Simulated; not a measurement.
zinc blende MgTe, (001) cell, strained to CdTe +2.0% (MgTe held in this type, which need not be the stable form; held in plane at the lattice of CdTe strained by +2 %): strain +3.70 and +3.70 % in plane, -5.19 % along the normal after relaxing.

```
CELL_PARAMETERS angstrom
      4.77337     0.00000     0.00000
      0.00000     4.77337     0.00000
      0.00000     0.00000     6.17238
ATOMIC_POSITIONS crystal
  Mg 0.00000 0.00000 0.00000
  Te 0.50000 0.00000 0.25000
  Mg 0.50000 0.50000 0.50000
  Te 0.00000 0.50000 0.75000
```

Values marked by level come from PBE (plane waves to 420 eV, PAW); PBE with spin-orbit coupling (plane waves to 420 eV, PAW); HSE06 (plane waves to 420 eV, PAW); HSE06 with spin-orbit coupling (plane waves to 420 eV, PAW). Geometries and values that name no level are of the first. Values not marked SOC have no spin–orbit coupling. Its k-point mesh 7×7×5, Fermi–Dirac width 0.01 eV. HSE06 ran on meshes of its own (4×4×3); its edges and gaps are taken over the mesh and over extra points off it, mostly where PBE has its edges.

All levels ran on one geometry.

```
level       mesh  gap (eV)  valence edge over the mean potential (eV)  conduction edge (eV)
---------  -----  --------  -----------------------------------------  --------------------
PBE        7×7×5      2.07                                      -0.38                  1.69
HSE06      4×4×3      2.90                                      -0.90                  2.00
PBE+SOC    7×7×5      1.87                                      -0.17                  1.70
HSE06+SOC  4×4×3      2.67                                      -0.67                  2.00
```
